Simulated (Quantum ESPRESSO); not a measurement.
# Quantum ESPRESSO run on NaBr (I4mm, 2 atoms in the cell): self-consistent single point

Computed with PBE, PseudoDojo standard norm-conserving (PBE) pseudopotentials (plane waves; Quantum ESPRESSO).

Input as run:

```fortran
&control
   calculation = 'scf',
   prefix = 'NaBr',
   outdir = './work',
   pseudo_dir = './',
   verbosity = 'high',
   tprnfor = .true.,
   tstress = .true.,
/
&system
   ibrav = 7,
   celldm(1) = 7.9374550901,
   celldm(3) = 1.414213562373,
   nat = 2,
   ntyp = 2,
   ecutwfc = 90,
   occupations = 'smearing',
   smearing = 'fd',
   degauss = 0.00147,
/
&electrons
   conv_thr = 1.0e-11,
   mixing_beta = 0.4,
/
ATOMIC_SPECIES
Na    22.9898  Na.upf
Br    79.9040  Br.upf
ATOMIC_POSITIONS crystal
Na    0.0168340000   -0.0084170000   -0.0084170000
Br    1.0000000000   -0.5000000000    0.5000000000
K_POINTS automatic
5 5 5  0 0 0
```

Output, abridged:

```
     G-vector sticks info
     --------------------
     sticks:   dense  smooth     PW     G-vecs:    dense   smooth      PW
     Sum        1555    1555    439                40821    40821    6231

     bravais-lattice index     =            7
     lattice parameter (alat)  =       7.9375  a.u.
     unit-cell volume          =     353.6135 (a.u.)^3
     number of atoms/cell      =            2
     number of atomic types    =            2
     number of electrons       =        16.00
     number of Kohn-Sham states=           12
     kinetic-energy cutoff     =      90.0000  Ry
     charge density cutoff     =     360.0000  Ry
     scf convergence threshold =      1.0E-11
     mixing beta               =       0.4000
     number of iterations used =            8  plain     mixing
     Exchange-correlation= PBE
                           (   1   4   3   4   0   0   0)

     crystal axes: (cart. coord. in units of alat)
               a(1) = (   0.500000  -0.500000   0.707107 )
               a(2) = (   0.500000   0.500000   0.707107 )
               a(3) = (  -0.500000  -0.500000   0.707107 )

     reciprocal axes: (cart. coord. in units 2 pi/alat)
               b(1) = (  1.000000 -1.000000  0.000000 )
               b(2) = (  0.000000  1.000000  0.707107 )
               b(3) = ( -1.000000  0.000000  0.707107 )

     ./Na.upf
     Pseudo is Norm-conserving, Zval =  9.0
     Using radial grid of 1992 points,  4 beta functions with:

     ./Br.upf
     Pseudo is Norm-conserving + core correction, Zval =  7.0
     Using radial grid of 1098 points,  6 beta functions with:

     atomic species   valence    mass     pseudopotential
     Na                9.00    22.98980     Na( 1.00)
     Br                7.00    79.90400     Br( 1.00)

      4 Sym. Ops. (no inversion) found

     point group C_2v (mm2)
     there are  4 classes
   Cartesian axes

     site n.     atom                  positions (alat units)
         1        Na     tau(   1) = (   0.0084170  -0.0084170   0.0000000  )
         2        Br     tau(   2) = (   0.0000000  -1.0000000   0.7071068  )

   Crystallographic axes

     site n.     atom                  positions (cryst. coord.)
         1        Na     tau(   1) = (  0.0168340 -0.0084170 -0.0084170  )
         2        Br     tau(   2) = (  1.0000000 -0.5000000  0.5000000  )

     number of k points=    27  Fermi-Dirac smearing, width (Ry)=  0.0015
                       cart. coord. in units 2pi/alat
        k(    1) = (   0.0000000   0.0000000   0.0000000), wk =   0.0160000
        k(    2) = (  -0.2000000   0.0000000   0.1414214), wk =   0.1280000
        k(    3) = (  -0.4000000   0.0000000   0.2828427), wk =   0.1280000
   [... 24 lines left out ...]

     Dense  grid:    40821 G-vectors     FFT dimensions: (  48,  48,  48)

     Initial potential from superposition of free atoms

     starting charge      15.9937, renormalised to      16.0000

     Self-consistent Calculation

     iteration #  1     ecut=    90.00 Ry     beta= 0.40
     Davidson diagonalization with overlap

---- Real-time Memory Report at c_bands before calling an iterative solver
            85 MiB given to the printing process from OS
            52 MiB allocation reported by mallinfo(arena+hblkhd)
------------------
     ethr =  1.00E-02,  avg # of iterations =  5.4

     Threshold (ethr) on eigenvalues was too large:
     Diagonalizing with lowered threshold

     Davidson diagonalization with overlap

---- Real-time Memory Report at c_bands before calling an iterative solver
            90 MiB given to the printing process from OS
            57 MiB allocation reported by mallinfo(arena+hblkhd)
------------------
     ethr =  2.03E-04,  avg # of iterations =  1.8

     total energy              =    -123.12325193 Ry
     estimated scf accuracy    <       0.03175939 Ry

     iteration #  2     ecut=    90.00 Ry     beta= 0.40
     Davidson diagonalization with overlap

---- Real-time Memory Report at c_bands before calling an iterative solver
           102 MiB given to the printing process from OS
            68 MiB allocation reported by mallinfo(arena+hblkhd)
------------------
     ethr =  1.98E-04,  avg # of iterations =  2.0

     total energy              =    -123.12610717 Ry
     estimated scf accuracy    <       0.00355985 Ry

     iteration #  3     ecut=    90.00 Ry     beta= 0.40
     Davidson diagonalization with overlap

---- Real-time Memory Report at c_bands before calling an iterative solver
           102 MiB given to the printing process from OS
            70 MiB allocation reported by mallinfo(arena+hblkhd)
------------------
     ethr =  2.22E-05,  avg # of iterations =  2.3

     total energy              =    -123.12665651 Ry
     estimated scf accuracy    <       0.00051041 Ry

   [... 4 blocks of this kind left out ...]

     iteration #  8     ecut=    90.00 Ry     beta= 0.40
     Davidson diagonalization with overlap

---- Real-time Memory Report at c_bands before calling an iterative solver
           109 MiB given to the printing process from OS
            76 MiB allocation reported by mallinfo(arena+hblkhd)
------------------
     ethr =  6.88E-12,  avg # of iterations =  2.3

     total energy              =    -123.12670980 Ry
     estimated scf accuracy    <          4.1E-11 Ry

     iteration #  9     ecut=    90.00 Ry     beta= 0.40
     Davidson diagonalization with overlap

---- Real-time Memory Report at c_bands before calling an iterative solver
           110 MiB given to the printing process from OS
            77 MiB allocation reported by mallinfo(arena+hblkhd)
------------------
     ethr =  2.58E-13,  avg # of iterations =  2.1

     End of self-consistent calculation

          k = 0.0000 0.0000 0.0000 (  5029 PWs)   bands (ev):

   -48.1052 -20.0302 -20.0300 -20.0300 -11.3042   1.5321   1.5330   1.5330
     5.7382  11.4057  11.4057  11.4064

     occupation numbers
     1.0000   1.0000   1.0000   1.0000   1.0000   1.0000   1.0000   1.0000
     0.0000   0.0000   0.0000   0.0000

          k =-0.2000 0.0000 0.1414 (  5071 PWs)   bands (ev):

   -48.1050 -20.0358 -20.0305 -20.0304 -11.2073   0.6174   1.4306   1.4311
     6.8795  10.5832  11.6663  11.6672

     occupation numbers
     1.0000   1.0000   1.0000   1.0000   1.0000   1.0000   1.0000   1.0000
     0.0000   0.0000   0.0000   0.0000

   [... 25 blocks of this kind left out ...]

     the Fermi energy is     2.7343 ev

!    total energy              =    -123.12670980 Ry
     estimated scf accuracy    <          6.8E-12 Ry
     smearing contrib. (-TS)   =       0.00000000 Ry
     internal energy E=F+TS    =    -123.12670980 Ry

     The total energy is F=E-TS. E is the sum of the following terms:
     one-electron contribution =     -75.21121593 Ry
     hartree contribution      =      41.62845447 Ry
     xc contribution           =     -24.22129374 Ry
     ewald contribution        =     -65.32265461 Ry

     convergence has been achieved in   9 iterations

     Forces acting on atoms (cartesian axes, Ry/au):

     atom    1 type  1   force =    -0.00178866    0.00178866    0.00000000
     atom    2 type  2   force =     0.00178866   -0.00178866    0.00000000

     Total force =     0.003577     Total SCF correction =     0.000010

          total   stress  (Ry/bohr**3)                   (kbar)     P=       10.75
   0.00007400  -0.00000267   0.00000000           10.89       -0.39        0.00
  -0.00000267   0.00007400  -0.00000000           -0.39       10.89       -0.00
   0.00000000  -0.00000000   0.00007133            0.00       -0.00       10.49

   JOB DONE.
```

The run converged in 9 iterations.

The starting cell has typed, rounded lattice constants, without a prior relaxation at this level. Its lattice was rescaled by up to half a per cent. One atom was moved a little off its site on purpose.
